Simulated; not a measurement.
A bare NiAl wire along [100], square section, 13 atoms a period (Ni9Al4, so richer in nickel than bulk NiAl), relaxed period 2.660 Å, atoms relaxed at each strain.

```json
[
 {"strain": "-0.015", "energy (meV a period)": "+19.6", "axial force (nN)": "-1.63"},
 {"strain": "+0.015", "energy (meV a period)": "+17.0", "axial force (nN)": "+1.31"}
]
```

All values below come from PBE (plane waves to 420 eV, PAW). Mesh 1×1×22. No spin polarisation, so a magnetic state wasn't tested. Isolated but for its images some 11 Å away. An idealised model, cut from the bulk lattice. Symmetry and one short period hold its shape; lower forms weren't sought. Buckling under compression is shut out by symmetry and the short period. Energies are free energies at a Fermi–Dirac width of 0.05 eV, from the unstrained cell.

Largest distance between nuclei across the axis 7.8 Å.

### Question
Work out the axial stiffness dF/dε in two ways, and what it means for a modulus.

### Answer
From the forces: (+1.31 − (-1.63))/0.030 = 98.0 nN. From the energies: (E₊ + E₋)/(ε² c) = 0.0366 eV/(0.015² × 2.660 Å) = 61.15 eV/Å = 98.0 nN. The two agree to within 1 %. A modulus needs an area, which is a convention at this size: a disc as wide as the nuclei (7.8 Å) gives 205 GPa, one 2.5 Å wider 118 GPa.
